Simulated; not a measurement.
Starting geometry of a relaxation of a model of amorphous silicon oxynitride (Si30O12N32), as a machine-learned potential (CHGNet) left it. It is a model cell: composition and starting density were chosen by hand, and all elements were melted together.

```
N16O6Si15
1.0
   10.02885     0.00000     0.00000
    0.00000    10.02885     0.00000
    0.00000     0.00000    10.02885
Si O N
30 12 32
Direct
  0.39514   0.79536   0.03986
  0.34875   0.91049   0.27198
  0.71465   0.79987   0.03296
  0.86418   0.54072   0.88864
  0.75940   0.32414   0.41290
  0.42364   0.68336   0.73668
  0.05326   0.30380   0.50661
  0.61747   0.57052   0.95944
  0.54888   0.82260   0.52724
  0.07725   0.45799   0.05389
  0.69663   0.07342   0.60746
  0.29179   0.23131   0.35821
  0.75007   0.05552   0.84928
  0.74567   0.28221   0.06781
  0.53047   0.31741   0.57329
  0.99464   0.14168   0.99177
  0.05827   0.78435   0.47642
  0.67353   0.57230   0.65110
  0.28143   0.44444   0.62279
  0.43066   0.35127   0.87385
  0.93718   0.92362   0.20986
  0.99775   0.34450   0.23855
  0.95181   0.52050   0.58788
  0.34363   0.65659   0.42331
  0.38237   0.44148   0.15098
  0.12544   0.01743   0.46048
  0.19774   0.62500   0.23296
  0.01725   0.03702   0.69156
  0.44976   0.15140   0.09779
  0.22813   0.56506   0.89656
  0.64163   0.95427   0.51233
  0.60928   0.19689   0.10697
  0.62048   0.09486   0.75237
  0.01864   0.02669   0.10905
  0.62633   0.45260   0.53473
  0.94975   0.67163   0.52385
  0.70573   0.92161   0.92319
  0.06039   0.08811   0.84644
  0.39704   0.20716   0.94859
  0.46342   0.82814   0.66884
  0.51791   0.31972   0.73640
  0.65773   0.70003   0.54861
  0.49119   0.44902   0.00987
  0.56377   0.58987   0.78189
  0.81942   0.30481   0.24656
  0.10986   0.44028   0.59734
  0.03857   0.29150   0.07187
  0.27241   0.78087   0.16523
  0.84480   0.03892   0.69576
  0.24362   0.50527   0.05870
  0.43754   0.80554   0.39473
  0.82584   0.16282   0.96252
  0.41689   0.97981   0.12418
  0.36521   0.31422   0.51234
  0.66108   0.21265   0.50707
  0.10114   0.90556   0.59861
  0.80206   0.85087   0.16434
  0.32048   0.71276   0.87868
  0.75341   0.42929   0.97702
  0.34857   0.54172   0.29046
  0.77051   0.66620   0.94640
  0.04055   0.53884   0.90881
  0.17764   0.69274   0.39589
  0.89928   0.38381   0.48831
  0.01503   0.91861   0.36204
  0.83288   0.53200   0.71277
  0.03891   0.51678   0.21097
  0.27282   0.04936   0.36966
  0.35829   0.59799   0.58986
  0.12046   0.28228   0.34937
  0.55329   0.72683   0.04296
  0.29617   0.43607   0.79811
  0.06954   0.14646   0.56630
  0.37402   0.27070   0.20915
```

All values below come from PBE, scalar-relativistic without spin-orbit coupling (plane waves to 420 eV, PAW). Sampling: the zone centre alone; Fermi-Dirac width 0.02 eV; no spin polarisation. The cell may change its volume and shape.

Cut-offs for bonds: Si-Si 2.60 Å, Si-O 2.04 Å, Si-N 2.34 Å, O-O 1.58 Å, O-N 1.64 Å, N-N 1.70 Å. Two cations that share two anions don't count as bonded, nor two that share one unless they lie closer than Si-Si 2.38 Å.

What does the relaxation do?

The energy falls by 39 meV/atom in 11 steps, and the largest force component goes from 1.10 to 0.012 eV/Å. The run converged. The volume changes by -6.8 %, to 940.5 Å³ (the energy change holds a step of up to some meV/atom where a fresh plane-wave basis is taken at the new cell). Stress components of up to 0.0 GPa stay. Mean coordination at one set of cut-offs (metal atoms count anions alone where O, N, F or Cl are present): Si 4.00 to 4.07, O 2.00 to 2.08, N 3.00 to 3.03. A later run seeded with moments lost them.

Which 12 atoms move most, and how (Å, apart from the cell's own change and a common shift)?


| atom | dx | dy | dz |
|---|---|---|---|
| N57 | -0.18 | 0.18 | 0.23 |
| O35 | 0.06 | -0.08 | -0.27 |
| O39 | -0.04 | -0.12 | -0.20 |
| Si22 | -0.10 | 0.14 | 0.17 |
| O31 | 0.13 | -0.05 | -0.17 |
| O38 | 0.13 | -0.11 | 0.14 |
| N64 | 0.07 | 0.05 | -0.17 |
| O37 | -0.18 | 0.00 | 0.02 |
| Si29 | -0.04 | -0.07 | -0.16 |
| O40 | 0.15 | 0.06 | 0.06 |
| N61 | 0.07 | 0.05 | 0.15 |
| O32 | -0.05 | -0.03 | -0.16 |
